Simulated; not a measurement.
# Effect of x(Zn) = 0.667, 8 atoms, Pmm2 on Cu3N

Take Cu$_{3}$N (space group Pm-3m, No. 221; a = 3.765 Å) as the base.

The other end (x = 1) is Zn3N (space group Pm-3m, No. 221; a hypothetical phase, not in the database extracts checked): 16.82 Å³/atom, gap zero; this end may not be an ambient phase.

Modification: Zn replaces 66.7 % of the Cu, ordered in a cell of 8 atoms (starting symmetry Pmm2) and fully relaxed.

Computed with PBEsol, no spin-orbit coupling. Settings: 13×13×5 k-points, 0.05 eV Fermi–Dirac smearing, for the changed cell.

```tsv
quantity	base	changed	shift
volume per atom	13.34 Å³	14.74 Å³	+1.40 Å³
density	6.37 g/cm³	5.87 g/cm³	-0.50 g/cm³
shortest interatomic distance	1.882 Å	1.837 Å	-0.045 Å
band gap	zero	zero	–
mixing energy (to 0.01 eV only: unlike meshes or grids) (against an end that may be hypothetical)	–	-0.20 eV/atom	–
deviation of the volume from the linear (Vegard-type) interpolation	–	-5.9 %	–
```

Final structure:

```xyz
8
Lattice="3.6000 0.0000 0.0000 0.0000 3.6031 0.0000 0.0000 0.0000 9.0902" Properties=species:S:1:pos:R:3 pbc="T T T"
N      0.0000     0.0000     8.5984
N      0.0000     0.0000     4.9193
Zn     0.0000     1.8015     0.5642
Cu     0.0000     1.8015     4.1306
Zn     0.0000     0.0000     6.7613
Cu     0.0000     0.0000     2.3078
Zn     1.8000     0.0000     0.5770
Zn     1.8000     0.0000     3.9569
```

Cost of the whole job for the changed cell (relaxation, final SCF and bands): roughly 30 core-minutes.

These are small ordered cells, not random alloys; other orderings at the same x differ. Whether these cells are dynamically stable was not tested. All final runs are without spin polarisation. An odd electron count without spin: Zn3N. Zn3N has a high density of states at the Fermi level and may be magnetic at this level. Under x(Zn) = 0.667, 8 atoms, Pmm2 the cell changed shape so far that it is another structure. Gaps under 0.05 eV, about the width of the smearing, are given as zero. The zero or small gap of Cu3N can change with the level of theory.
